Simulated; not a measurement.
Input:

```yaml
crystal:
  lattice:
    - [6.04659, -1.63599, 0.00000]
    - [6.04659, 1.63599, 0.00000]
    - [-2.05451, 0.00000, 7.53499]
  atoms:
    - { symbol: Ga, position: [0.72165, 0.72165, 0.94826] }
    - { symbol: Ga, position: [0.39198, 0.39198, 0.27096] }
    - { symbol: Ga, position: [0.05345, 0.05345, 0.61477] }
    - { symbol: Ga, position: [0.11017, 0.11017, 0.21746] }
    - { symbol: In, position: [0.77701, 0.77701, 0.55423] }
    - { symbol: Ga, position: [0.44741, 0.44741, 0.89363] }
    - { symbol: N, position: [0.59634, 0.59634, 0.07150] }
    - { symbol: N, position: [0.26296, 0.26296, 0.37750] }
    - { symbol: N, position: [0.93804, 0.93804, 0.75070] }
    - { symbol: N, position: [0.31930, 0.31930, 0.01098] }
    - { symbol: N, position: [0.98785, 0.98785, 0.34897] }
    - { symbol: N, position: [0.64424, 0.64424, 0.69066] }
```

No spin polarisation.

The values are results of PBE (PAW; 420 eV plane waves; without spin-orbit coupling), not measurements. Γ-centred 10×10×5 mesh, Fermi–Dirac width 0.05 eV.

### Question
Predict the band gap, gap character and valence-band top at Γ.

### Answer
- Band gap: 1.10 eV
- Gap character (in this cell's own zone, which can be folded): direct at Γ
- Valence-band top at Γ (three highest levels, from the VBM): 0.00, -0.10, -0.15 eV

These are small ordered cells, not random alloys; other orderings at the same x differ. Whether these cells are dynamically stable was not tested. The cell was made from InN by this change: x(Ga) = 0.833, 12 atoms, Cm.
